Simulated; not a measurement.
The starting structures come from a database of crystals and need not be the phases stable at ambient conditions.

Here is the system:

```yaml
crystal:
  lattice:
    - [1.77062, 1.02227, 7.10803]
    - [-1.77062, 1.02227, 7.10803]
    - [0.00000, -2.04454, 7.10803]
  atoms:
    - { symbol: Cr, position: [0.50000, 0.50000, 0.50000] }
    - { symbol: S, position: [0.89232, 0.89232, 0.89232] }
    - { symbol: S, position: [0.10768, 0.10768, 0.10768] }
    - { symbol: Au, position: [0.00000, 0.00000, 0.00000] }
```

The cell is taken as given; by PBEsol it stands under a pressure of -3.8 GPa.

Signs of the converged moments (0: under 0.4 μB), in the order of the atoms: + 0 0 0.

The collinear ferromagnetic order is imposed and was not compared with others. The moments are laid along axes of the conventional cell, in Cartesian components: c = (0.00, 0.00, 1.00); a = (1.00, 0.00, 0.00); a+2b = (0.00, 1.00, 0.00). Mesh 10×10×10, Fermi-Dirac width 0.05 eV; energies are free energies at that width, and shape anisotropy is left out.

State the easy direction or directions and the energies relative to c according to PBEsol with self-consistent spin-orbit coupling run with an electronic-structure code.

Lowest: a and a+2b, equal to the digits shown, so the plane normal to c is easy and c is hard. E(a) − E(c) = -0.24 meV a cell (-0.51 MJ/m³); E(a+2b) − E(c) = -0.24 meV a cell (-0.51 MJ/m³).
